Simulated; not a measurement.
BaZrO3: response to strain

Base system: BaZrO$_{3}$ in the cubic perovskite structure (space group Pm-3m, No. 221; a = 4.1806 Å).

Strains are applied to the cell and any free atomic positions relax.

Level of theory: PBEsol (PAW; 420 eV plane waves; no spin-orbit coupling).

Candidates:
(a) isotropic strain −1.20 %
(b) isotropic strain −1.80 %
(c) isotropic strain −0.60 %

Notes on the quantities. energy relative to the base: free energy F.

Question: Order them by energy relative to the base, highest first.

Answer: (b) isotropic strain −1.80 % (+23 meV/atom), (a) isotropic strain −1.20 % (+10 meV/atom), (c) isotropic strain −0.60 % (+2.4 meV/atom)

Stability against distortions was not tested.
